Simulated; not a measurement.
Start from TiB2 (space group P6/mmm, No. 191; a = 3.0249 Å, c = 3.2238 Å).

Calculations: r2SCAN, PAW, 500 eV (no spin-orbit coupling), earlier PAW set.

Base values:

- c/a ratio: 1.066
- Volume per atom: 8.52 Å³

Perturbation: every B is replaced by C, then cell and atoms are relaxed.

Tabulated Pauling electronegativity and covalent radius: B 2.04, 0.84 Å; C 2.55, 0.76 Å.

Task: Estimate the effect on the c/a ratio and volume per atom.

Result: The c/a ratio grows by 0.387, from 1.066 to 1.453; the volume per atom decreases by 0.635 Å³ (8.52 Å³ → 7.88 Å³).

Whether these cells are dynamically stable was not tested. As relaxed here, TiC2 is a hypothetical phase, not in the database extracts checked. The final runs are not spin-polarised. TiC2 kept the parent's space group (P6/mmm) and flat honeycomb layers, now of C, on relaxing, but its cell changed shape markedly. Distortions that lower this symmetry were not explored.
